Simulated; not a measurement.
**Step by step: energy of one form of Al over another**

Subject: the energy of one form of Al over another. The value is E(A) − E(B), in meV per atom.

A: Al (diamond, Fd-3m), 2 atoms in the cell; this is a structure built by hand that this text hasn't matched to a measured one.
```
Al
1.0
    0.00000     3.02385     3.02385
    3.02385     0.00000     3.02385
    3.02385     3.02385     0.00000
Al
2
Cartesian
  1.51192   1.51192   1.51192
  0.00000   0.00000   0.00000
```

B: Al (fcc, Fm-3m), 1 atom in the cell. Conventional cell: a = b = c = 4.0416 Å, α = β = γ = 90.00°.

Method: PAW, neutral cells at 0 K with nuclei at rest, on structures from PBE. The program runs with its default PAW set. Other levels take these structures. The lattices are those relaxed with PBE, so at other levels the solids can be strained, which adds to the spread. A dispersion term (D3(BJ), or D4 for r2SCAN) was computed beside these levels and is taken off wherever the name lacks it. No phonons were computed, so the higher form may be unstable once its symmetry is let go.

Total energies of the cells in eV, at zero smearing width. They compare only within one column; the weights balance every element.

```
cell             atoms  weight       r2SCAN    r2SCAN+D4
---------------  -----  ------  -----------  -----------
A: Al (diamond)      2      +1  -1079.19407  -1079.34091
B: Al (fcc)          1      −2   -540.40590   -540.52430
```

r2SCAN: (-1079.19407) − 2 × (-540.40590) = 1.618 eV; dividing by 2 atoms gives 809 meV/atom.

r2SCAN+D4: (-1079.34091) − 2 × (-540.52430) = 1.708 eV; dividing by 2 atoms gives 854 meV/atom.

What follows from the r2SCAN value: Against the thermal energy at 300 K, k_BT = 25.9 meV, the difference of 808.9 meV per atom is 31 k_BT. To turn the order at 1000 K, where k_BT = 86.2 meV, the higher one would need 9.4 k_B per atom more entropy.
